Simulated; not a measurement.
Adsorption energy and surface dipole of H2 on graphene, one in a 3x3 cell, started at the site 'hollow C-C-C-C-C-C', worked from the runs' numbers; total energies count from the potentials' own zero.

All values below come from PBE with D3(BJ) dispersion (plane waves to 420 eV, PAW).

Model: 20-atom slab, 4x4x1 mesh, Fermi-Dirac 0.05 eV, dipole correction, 1 atoms held, the rest relaxed; no symmetry held; no spin, no spin-orbit, no U. At the end no host atom lies within bonding distance. In D3-corrected PBE it is, or lies within 0.03 eV of, the lowest of the starts that converged.

| quantity | value |
|---|---|
| slab with the adsorbate | -4550.318 eV |
| clean slab, same cell and mesh | -4518.507 eV |
| reference, H2(g) | -31.747 eV |
| area of the cell | 47.42 Å² |
| change of the step from the bottom to the top vacuum level | 0.019 eV |

Question: What is the adsorption energy against this reference?

Answer: E(slab + adsorbate) − E(slab) − E(reference) = -0.06 eV, so in this state the adsorbate is more stable than in the reference, at a coverage of 2.11 a nm².
